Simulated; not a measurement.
# Several settings converged on the (111) slab of CdF2 (cut from a parent of space group no. 225; 9 atoms in the cell)

```yaml
crystal:
  lattice:
    - [3.79987, 0.00000, 0.00000]
    - [1.89994, 3.29079, 0.00000]
    - [0.00000, 0.00000, 21.75650]
  atoms:
    - { symbol: Cd, position: [0.00000, 0.00000, 0.35739] }
    - { symbol: Cd, position: [0.33333, 0.33333, 0.50000] }
    - { symbol: Cd, position: [0.66667, 0.66667, 0.64260] }
    - { symbol: F, position: [0.66667, 0.66667, 0.32174] }
    - { symbol: F, position: [0.33333, 0.33333, 0.39305] }
    - { symbol: F, position: [0.00000, 0.00000, 0.46435] }
    - { symbol: F, position: [0.66667, 0.66667, 0.53565] }
    - { symbol: F, position: [0.33333, 0.33333, 0.60695] }
    - { symbol: F, position: [0.00000, 0.00000, 0.67826] }
```

Base method: PBEsol, default PAW files made with PBE (plane waves).

Base settings: basis.ecutwfc = 420 eV; kpoints.mp_grid.grid = 7 7 1; hamiltonian.xc = pbesol; hamiltonian.pseudopotentials = {kind: paw} (the program's default PAW files); scf.occupations.method = fermi_dirac; scf.occupations.width = 0.02 eV.

The count of work is k-points × plane waves × bands × iterations; it is no time. 

**The k-point mesh**

Only quantities that move along the ladder and can be compared are tabulated.

| kpoints.mp_grid.grid | free energy less the last step's (meV/atom) | largest difference of a force vector from the last step's (eV/Å) | gap on the mesh (eV) | count of work / last |
|---|---|---|---|---|
| 2 2 1 | 21.77 | 0.053 | 3.175 | 0.056 |
| 3 3 1 | 1.87 | 0.008 | 3.268 | 0.075 |
| 4 4 1 | 0.23 | 0.001 | 3.202 | 0.10 |
| 5 5 1 | 0.05 | 0.000 | 3.221 | 0.12 |
| 6 6 1 | -0.01 | 0.000 | 3.206 | 0.17 |
| 7 7 1 | 0.00 | 0.000 | 3.218 | 0.20 |
| 9 9 1 | 0.00 | 0.000 | 3.204 | 0.30 |
| 10 10 1 | -0.01 | 0.000 | 3.205 | 0.35 |
| 12 12 1 | -0.01 | 0.000 | 3.203 | 0.47 |
| 14 14 1 | 0.00 | 0.000 | 3.204 | 0.60 |
| 16 16 1 | 0.02 | 0.000 | 3.203 | 0.75 |
| 19 19 1 | 0.00 | 0.000 | 3.201 | 1.0 |

Coarsest kpoints.mp_grid.grid that holds the free energy within 0.5 meV/atom of the last step, with all finer ones: 4 4 1, at 0.10 of the last step's count of work; the step before is off by 1.9 meV/atom.

Coarsest kpoints.mp_grid.grid that holds the forces within 0.01 eV/Å of the last step, with all finer ones: 3 3 1, at 0.075 of the last step's count of work; the step before is off by 0.053 eV/Å.

The gap on the mesh jumps up and down from mesh to mesh; it is no smooth measure of convergence.

**The depth of the slab**

On a (111) slab of CdF2 (cut from a parent of space group no. 225; 3 atoms in the cell), and deeper slabs.

The mesh stays at the base's, so the ladder's end is converged at best in this setting alone.

Only quantities that move along the ladder and can be compared are tabulated.

| atoms | gap on the mesh (eV) | count of work / last |
|---|---|---|
| 3 | 3.423 | 0.029 |
| 6 | 3.291 | 0.080 |
| 9 | 3.218 | 0.16 |
| 12 | 3.163 | 0.24 |
| 15 | 3.129 | 0.38 |
| 18 | 3.102 | 0.51 |
| 24 | 3.067 | 0.82 |
| 27 | 3.055 | 1.0 |

Smallest size that holds the gap on the mesh within 0.1 eV of the last step, with all finer ones: 15, at 0.38 of the last step's count of work; the step before is off by 0.11 eV.

On the base run: the starting cell has typed, rounded lattice constants, without a prior relaxation at this level. The slab is cut from that crystal, and its faces are unrelaxed. Its lattice was rescaled by up to half a per cent. Spin polarisation is off, though cut faces can carry moments; a gap of a slab can lie between surface states.

Keys are those of the program.
